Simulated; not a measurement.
Step 3 of the relaxation of Al interstitial in beta Si3N4, charge +1: positions (Å) and forces (eV/Å). Computed with PBE, PAW (plane waves to 420 eV). 2×2×2 shifted k-points, no spin polarisation. The relaxation began from the geometry relaxed at the charge before, with small random moves. Other starts of this defect can end lower.

```
85
Lattice="7.6637 0.0000 0.0000 0.0000 13.2739 0.0000 0.0000 0.0000 8.7798" Properties=species:S:1:pos:R:3:forces:R:3 pbc="T T T"
Si     0.2291     2.7650     0.7456    0.0543    0.0358   -0.0094
Si     1.3981     5.4982     0.7416    0.0085    0.0077    0.0203
Si     1.6043     8.1704     2.2067    0.0432   -0.0506    0.0001
Si     2.2565    11.6814     0.7482   -0.0451   -0.0098    0.0379
Si     2.4476     1.1647     2.2070   -0.0639   -0.0097   -0.0234
Si     3.6132     3.9524     2.2032    0.0088    0.0434    0.0065
Si     4.0522     9.2948     0.7408   -0.0300   -0.1283    0.0135
Si     5.1857    12.0973     0.7418   -0.0263    0.0604    0.0112
Si     5.4306     1.5543     2.2007    0.0029   -0.0880    0.0553
Si     6.0464     5.1102     0.7411    0.0069    0.0798    0.0218
Si     6.2691     7.7877     2.2068   -0.0087   -0.0761    0.0230
Si     7.4307    10.5512     2.2046    0.1263    0.0576    0.0759
N      0.0003     4.4606     0.7410   -0.0337    0.0133   -0.0185
N     -0.0040     8.8370     2.2010   -0.0229    0.0627   -0.0205
N      1.0196     2.1806     2.1869    0.0752   -0.0446    0.0013
N      1.3650    11.2897     2.1911   -0.0262   -0.0017   -0.0031
N      1.4263     6.4363     2.2086   -0.0004    0.0155   -0.0253
N      2.4378     0.1870     0.7280   -0.0508   -0.0338   -0.1052
N      2.4425     8.6206     0.7377    0.0160    0.0152   -0.0060
N      2.7994     4.4560     0.7409   -0.0089   -0.0179    0.0151
N      3.8251     2.2165     2.1922    0.0406    0.0062   -0.0104
N      3.8386    11.0258     0.7492   -0.0067    0.0065   -0.0644
N      4.8563     8.8128     2.2099   -0.0066    0.0612   -0.0490
N      5.2118     4.6505     2.2044   -0.0011   -0.0526   -0.0299
N      5.2614    13.0772     2.1846   -0.0266   -0.0003   -0.0130
N      6.2300     6.8404     0.7415    0.0062    0.0226   -0.0182
N      6.2697     2.0487     0.7304   -0.0348   -0.0652   -0.0441
N      6.6048    11.0365     0.7277   -0.0804    0.0611   -0.1326
Si     0.2142     2.6919     3.6626   -0.0037    0.0610    0.0415
Si     1.3897     5.4754     3.6667   -0.0532    0.0025   -0.0085
Si     1.5973     8.1745     5.1257   -0.0169   -0.0014   -0.0170
Si     2.2170    11.7372     3.6623   -0.0008   -0.0086    0.0495
Si     2.4401     1.1566     5.1231   -0.0244    0.0052    0.0249
Si     3.6155     3.9395     5.1265   -0.0009   -0.0030    0.0090
Si     4.0418     9.3335     3.6660    0.0026   -0.0539    0.0115
Si     5.2159    12.1181     3.6590    0.0381   -0.0360    0.0329
Si     5.4386     1.5300     5.1252   -0.0121   -0.0018   -0.0149
Si     6.0584     5.0984     3.6668    0.0328    0.0166    0.0168
Si     6.2714     7.7973     5.1251    0.0143   -0.0240   -0.0181
Si     7.4357    10.5843     5.1240    0.1070   -0.0649   -0.0202
N      0.0016     4.4174     3.6605   -0.0058   -0.0040   -0.0034
N     -0.0078     8.8577     5.1277   -0.0282    0.0238    0.0308
N      1.0292     2.1832     5.1252    0.0041    0.0083   -0.0377
N      1.3723    11.2940     5.1284    0.0028    0.0004   -0.0150
N      1.4124     6.4372     5.1239    0.0075   -0.0053    0.0372
N      2.4074     0.2019     3.6591   -0.0011    0.0081   -0.0243
N      2.4404     8.6373     3.6671    0.0033    0.0140   -0.0278
N      2.7983     4.4399     3.6665    0.0143   -0.0269   -0.0139
N      3.8320     2.2038     5.1360   -0.0056    0.0071   -0.0140
N      3.8256    11.0676     3.6574   -0.0077    0.0092   -0.0242
N      4.8588     8.8272     5.1249   -0.0226    0.0461    0.0309
N      5.2160     4.6364     5.1274    0.0013   -0.0082    0.0023
N      5.2485    13.0676     5.1282   -0.0403   -0.0362   -0.0079
N      6.2470     6.8340     3.6687   -0.0099    0.0145   -0.0213
N      6.2826     1.9792     3.6624   -0.0332   -0.0016   -0.0337
N      6.6279    11.0882     3.6584   -0.0331    0.0110   -0.0124
Si     0.2245     2.7125     6.5776   -0.0271   -0.0126    0.0339
Si     1.3867     5.4820     6.5851   -0.0023   -0.0084   -0.0195
Si     1.6112     8.1579     8.0500    0.0406   -0.0084    0.0344
Si     2.2329    11.7175     6.5851   -0.1525    0.0719   -0.1189
Si     2.5062     1.1805     8.0414   -0.0990   -0.0129   -0.0901
Si     3.6106     3.9860     8.0518   -0.0026    0.0006   -0.0125
Si     4.0424     9.3155     6.5872    0.0151   -0.0848   -0.0274
Si     5.1934    12.1098     6.5872    0.1347    0.0218   -0.1080
Si     5.4143     1.5737     8.0456    0.0506    0.0038   -0.0799
Si     6.0539     5.1042     6.5862    0.0112    0.0075   -0.0315
Si     6.2612     7.7748     8.0506   -0.0164   -0.0756    0.0136
Si     7.4237    10.5049     8.0386   -0.0273   -0.0026    0.0329
N     -0.0032     4.4261     6.5910    0.0263    0.0559    0.0098
N     -0.0039     8.8104     8.0474    0.0102    0.0056    0.0086
N      1.0586     2.2222     8.0592    0.0567   -0.0673    0.0985
N      1.3836    11.2364     8.0577    0.0869    0.0613    0.1102
N      1.4314     6.4287     8.0507   -0.0151    0.0154   -0.0093
N      2.3937     0.1963     6.5982    0.0442    0.0325    0.1062
N      2.4419     8.6246     6.5889    0.0064    0.0113   -0.0006
N      2.7975     4.4511     6.5844    0.0070    0.0058   -0.0077
N      3.8374     2.2543     8.0465   -0.0010   -0.0056    0.0354
N      3.8273    11.0478     6.5897   -0.0097   -0.0166    0.0518
N      4.8581     8.8142     8.0492   -0.0018    0.0417    0.0171
N      5.2134     4.6626     8.0528    0.0120   -0.0204    0.0028
N      5.1443    13.0846     8.0552    0.1245    0.0355    0.1116
N      6.2394     6.8360     6.5834   -0.0069    0.0025    0.0143
N      6.2966     1.9703     6.5932   -0.0066    0.0116    0.0999
N      6.6305    11.0981     6.6005   -0.0616    0.0050    0.0682
Al     0.0509     0.0036    -0.0674   -0.0404    0.0023   -0.0255
```

The cell's energy here lies 0.031 eV above the relaxed end, reached after 11 steps.
